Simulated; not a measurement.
Structure of amorphous B$_{24}$O$_{36}$ (periodic cell):

```xyz
60
Lattice="9.4431 0.0936 0.1401 0.0936 8.9765 -0.2493 0.1401 -0.2493 8.6187" Properties=species:S:1:pos:R:3 pbc="T T T"
B      1.2009     7.3884     5.6513
B      4.1118     1.6243     7.9476
B      4.1822     0.1498     4.9658
B      6.9398     1.8602     1.2429
B      0.1095     5.3846     2.0185
B      2.0348     4.9496     5.5895
B      1.1732     7.3645     1.0174
B      9.5185     3.7569     4.8862
B      7.6152     4.2931     6.5857
B      8.3284     7.3467     0.0297
B      3.1025     1.6753     3.2145
B      4.8169     5.6041     2.4102
B      5.0172     3.0717     2.2965
B      7.1213     6.6990     6.5686
B      9.1223     8.5294     4.1738
B      5.3510     0.2667     0.7555
B      6.6271     8.3323     4.6144
B      7.3253     6.0946     2.1281
B      3.2022     3.7800     7.4623
B      8.5206     2.6856     8.1880
B      3.6424     7.4882     1.2318
B      0.7177     1.5839     3.5224
B      0.9589     3.9345     0.1445
B      2.6986     0.0375     6.8134
O      2.3578     4.1295     8.5041
O      9.5930     7.4765     4.9217
O      3.9145     8.5270     5.8908
O      0.1563     7.7173     0.1546
O      1.8394     2.0331     2.8357
O      9.2880     2.5402     4.2902
O      0.9970     6.4198     1.9862
O      4.2772     2.9672     7.7623
O      7.9790     7.3978     7.3902
O      4.2145     1.9693     2.4587
O      6.0638     6.1055     2.6404
O      8.5286     4.3839     5.5819
O      1.2939     4.2918     4.6384
O      0.3927     2.9901     7.8114
O      6.5034     0.5583     1.4399
O      6.2813     2.9618     1.7546
O      5.1930     0.9065     8.3580
O      1.5404     8.5581     6.2861
O      3.7465     6.3789     2.0309
O      0.2915     4.2358     1.3127
O      7.5112     3.1921     7.4164
O      2.4048     7.9596     0.8382
O      4.7703     8.1012     0.7829
O      8.1144     2.0374     0.5592
O      8.3614     5.5895     2.8649
O      4.5053     4.2863     2.6458
O      0.4888     0.2362     3.5809
O      7.5394     6.5998     0.8604
O      5.4138     0.0131     4.4045
O      2.8654     1.0717     7.6911
O      6.5169     7.3314     5.5278
O      3.2212     0.9507     4.3789
O      6.8138     5.3747     6.8202
O      7.7907     8.7653     4.0216
O      1.9094     6.2523     5.9690
O      3.0412     4.2136     6.1901
```

Method: PBE, scalar-relativistic without spin-orbit coupling (plane waves to 420 eV, PAW).

It comes from a melt-quench run on a machine-learned potential (CHGNet), relaxed afterwards by DFT. O atoms were pushed apart under 1.9 Å during the dynamics, to hinder bonds among them. The hot cell started wider than the set density and was brought back towards it in steps. It is the lowest in DFT energy of 2 quenches. It is a model cell: composition and starting density were chosen by hand, and all elements were melted together. No dispersion term was used. Its density started from a set value of 1.90 and ended at 1.90 g/cm³. The quench (nominally 81 K/ps over its main leg) was far faster than any real one, so the model tends to hold more defects than a real film. One small periodic cell is one sample of the glass; other quenches scatter about these values. The volume was held where the preparation left it and the shape relaxed, at a PBE pressure of 1.7 GPa. Stress components on the final sampling reach 1.7 GPa.

Cut-offs for bonds: B-B 1.97 Å, B-O 1.62 Å, O-O 1.58 Å. Two cations that share two anions don't count as bonded, nor two that share one unless they lie closer than B-B 1.80 Å.

Q: Give the coordination numbers, mean bond lengths and angles.

A: 
Mean coordination of B by anions: 3.00 (24 with 3)
Mean coordination of O: 2.00 (36 with 2)
Mean B-O bond: 1.373 Å (spread 0.010 Å, 72 counted)
Bond angle at B: mean 120.0°, spread 2.8°
Bond angle at O: mean 131.1°, spread 8.6°

Q: List the pairs of like atoms that count as bonded by the rules above.

A: There are none by these rules.

Q: What Bader charges do the atoms carry, from a run on the zone centre alone?

A: Means (range): B +2.38 e (+2.37 to +2.39), O -1.59 e (-1.60 to -1.57).
```csv
atom,charge (e)
B1,+2.38
B2,+2.37
B3,+2.37
B4,+2.38
B5,+2.38
B6,+2.38
B7,+2.37
B8,+2.38
B9,+2.38
B10,+2.37
B11,+2.38
B12,+2.39
B13,+2.38
B14,+2.38
B15,+2.38
B16,+2.38
B17,+2.38
B18,+2.38
B19,+2.38
B20,+2.37
B21,+2.38
B22,+2.38
B23,+2.37
B24,+2.37
O25,-1.59
O26,-1.58
O27,-1.59
O28,-1.58
O29,-1.57
O30,-1.58
O31,-1.59
O32,-1.57
O33,-1.58
O34,-1.59
O35,-1.59
O36,-1.59
O37,-1.59
O38,-1.59
O39,-1.58
O40,-1.58
O41,-1.60
O42,-1.58
O43,-1.58
O44,-1.59
O45,-1.58
O46,-1.58
O47,-1.60
O48,-1.58
O49,-1.58
O50,-1.58
O51,-1.58
O52,-1.60
O53,-1.58
O54,-1.58
O55,-1.58
O56,-1.60
O57,-1.58
O58,-1.58
O59,-1.59
O60,-1.58
```
